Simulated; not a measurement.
The parent structure is HfO2 in the fluorite structure (space group Fm-3m, No. 225).

```
HfO2
1.0
    0.00000     2.52945     2.52945
    2.52945     0.00000     2.52945
    2.52945     2.52945     0.00000
Hf O
1 2
Direct
  0.00000   0.00000   0.00000
  0.25000   0.25000   0.25000
  0.75000   0.75000   0.75000
```

Cartesian axes are those of the cell as printed.

Method: r2SCAN, PAW, 500 eV (no spin-orbit coupling), earlier PAW set.

For the base:

The shortest interatomic distance is 2.191 Å.

Perturbation: uniaxial strain ε_yy = +3.74 %, all other strain components held at zero; the atoms relax in the strained cell.

What happens to the energy relative to the base and shortest interatomic distance?

The energy rises by 27 meV/atom; the shortest interatomic distance goes up by 0.0276 Å to 2.218 Å.

Whether these cells are dynamically stable was not tested. This is not the structure that HfO2 has at room temperature and ambient pressure.
